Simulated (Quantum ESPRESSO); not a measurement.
## Variants of one calculation on BaZrO3 (Pm-3m, 5 atoms in the cell)

```yaml
crystal:
  lattice:
    - [4.14626, 0.00000, 0.00000]
    - [0.00000, 4.14626, 0.00000]
    - [0.00000, 0.00000, 4.14626]
  atoms:
    - { symbol: Ba, position: [0.00000, 0.00000, 0.00000] }
    - { symbol: Zr, position: [0.50000, 0.50000, 0.50000] }
    - { symbol: O, position: [0.50000, 0.00000, 0.50000] }
    - { symbol: O, position: [0.00000, 0.50000, 0.50000] }
    - { symbol: O, position: [0.50000, 0.50000, 0.00000] }
```

Base run A: PBE, GBRV 1.5 ultrasoft (PBE) pseudopotentials (Quantum ESPRESSO), self-consistent single point.

Its settings: ecutwfc = 40 Ry; ecutrho = 320 Ry; occupations = fixed; potentials = {Ba: ba_pbe_v1.uspp.F.UPF, Zr: zr_pbe_v1.uspp.F.UPF, O: o_pbe_v1.2.uspp.F.UPF}; K_POINTS = automatic 8 8 8 0 0 0; nbnd = 22; conv_thr = 1e-11 Ry.

The starting cell comes from a database of computed structures (which also holds hypothetical and non-ambient phases and stackings), without a prior relaxation at this level. Its lattice was rescaled by a random factor within 2.5 % of one. In the base run, with a pressure of about 10 GPa the cell is away from its equilibrium volume at this level.

ΔF is the free energy per atom less that of run A. A dash stands where there is no value to compare (another energy zero or no entropy term, no result, no spin, no clean gap, or a mesh too coarse for one). Total energies depend on the potentials, the functional and any Hubbard or dispersion term, so they are compared only between runs that share all of them.

```tsv
run	change	ΔF (meV/atom)	pressure (GPa)	gap on the mesh (eV)	k-points
A	base	0.00	10.44	3.308	35
B	occupations: fixed → smearing; nbnd: 22 → default; smearing: default → gauss; degauss: default → 0.058799 Ry	-0.02	10.44	3.308	35
C	lattice scaled by 1.03; ecutwfc: 40 Ry → 24 Ry; ecutrho: 320 Ry → 192 Ry	549.9	-32.54	3.142	35
D	HUBBARD: default → ortho-atomic; U Zr-4d 3 eV [PBE+U]	–	11.77	3.799	35
E	ecutwfc: 40 Ry → 85 Ry; ecutrho: 320 Ry → default; pseudopotentials: {Ba: ba_pbe_v1.uspp.F.UPF, Zr: zr_pbe_v1.uspp.F.UPF, O: o_pbe_v1.2.uspp.F.UPF} → {Ba: Ba.upf, Zr: Zr.upf, O: O.upf} [PseudoDojo fully relativistic norm-conserving (PBE)]	–	9.61	3.324	35
F	nbnd: 22 → 52	0.00	10.44	3.308	35
G	input_dft: default → rvv10 [rVV10]	–	12.07	3.327	35
H	nosym: default → true	0.00	10.44	3.308	260
I	K_POINTS: automatic 8 8 8 0 0 0 → automatic 8 8 8 0 0 1	0.00	10.44	3.324	60
J	mixing_beta: default → 0.2; mixing_mode: default → local-TF	0.00	10.44	3.308	35
K	startingwfc: default → random	0.00	10.44	3.308	35
L	diagonalization: default → paro	0.00	10.44	3.308	35
```

Run C changes the cell and the cutoff together. Its 24 Ry is far too low for these potentials, and most of its rise in energy and its strongly negative pressure come from that, not from the expansion, which by itself relieves the compression of run A.

Run I against A: The free energy stays essentially unchanged (within 1 meV/atom), the pressure stays at 10.44 GPa and the gap on the mesh goes from 3.308 to 3.324 eV.

Run E against A: The pressure goes from 10.44 to 9.61 GPa and the gap on the mesh goes from 3.308 to 3.324 eV.
